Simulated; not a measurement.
Worked sum: energy of the reaction between neutral defects in MoS2 (P6₃/mmc)

Subject: the energy of the reaction between neutral defects in MoS2 (P6₃/mmc). The host's layers are stacked with Mo above Mo (2Ha, as in 2H-NbS2), not with Mo above S as in natural molybdenite (2Hc). Reaction: cell B + Mo (bcc) → cell A. Negative: the products are lower in energy.

A: a supercell of 96 sites of MoS2 (P6₃/mmc) with Os off the lattice sites (6 S at 2.37 Å); the host is a cell whose start was taken from, or built on, an entry of a structure database, and that this text hasn't matched to a measured one; spin state with PBE: net moment 1.9 μB a cell.

B: a supercell of 96 sites of MoS2 (P6₃/mmc) with Os on a Mo site (6 S at 2.32–2.41 Å); the host is a cell whose start was taken from, or built on, an entry of a structure database, and that this text hasn't matched to a measured one; spin state with PBE: run without spin, so a magnetic state of B, if it lies lower, would raise the reaction energy.

Method: PAW, neutral cells at 0 K with nuclei at rest, on structures from PBE+D3(BJ). The program runs with its PAW set soft_1. Other levels take these structures. The lattices are those relaxed with PBE+D3(BJ), so at other levels the solids can be strained. Larger cells are relaxed from a start prepared with the learned potential CHGNet, on a coarser mesh till forces fall under 0.03 eV/Å, which some starts already meet. A dispersion term (D3(BJ), or D4 for r2SCAN) was computed beside these levels and is taken off wherever the name lacks it. Space groups of crystals are read within 0.01 Å. Spin-orbit coupling is left out. The d electrons get no Hubbard U. Spin states are those reached from the starting moments, not proven ground states.

Total energies of the cells in eV, at zero smearing width. They compare only within one column; the weights balance every element.

```csv
cell,atoms,weight,PBE
A: MoS2:Os_i,97,+1,-227790.82440
B: MoS2:Os_Mo,96,−1,-222834.93661
Mo (bcc),1,−1,-4956.04597
```

PBE: (-227790.82440) − (-222834.93661) − (-4956.04597) = 0.158 eV.

What follows from the PBE value: Per mole of the reaction as written, 0.158 eV × 96.485 = 15.2 kJ.
